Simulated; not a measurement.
Here is the system:

```
AlLaO3
1.0
    3.78700     0.00000     0.00000
    0.00000     3.78700     0.00000
    0.00000     0.00000     3.78700
La Al O
1 1 3
Direct
  0.50000   0.50000   0.50000
  0.00000   0.00000   0.00000
  0.00000   0.50000   0.00000
  0.50000   0.00000   0.00000
  0.00000   0.00000   0.50000
```

Calculation: r2SCAN with spin-orbit coupling, rigid bands (plane waves, PAW). Cell: cell and atoms relaxed with r2SCAN.

Q: What conductivity effective mass do dilute electrons have at 300 K?

A: 0.59 mₑ.

Q: Predict the hole conductivity mass (n e² τ/σ) at 300 K, by direction if it differs.

A: 1.58 mₑ.

Q: And the band gap?

A: 4.01 eV at this level; semilocal functionals usually fall short of the measured gap.

Rigid bands, one relaxation time for all states, no polarons.

LaAlO3 (Pm-3m): a high-temperature phase held by its symmetry.
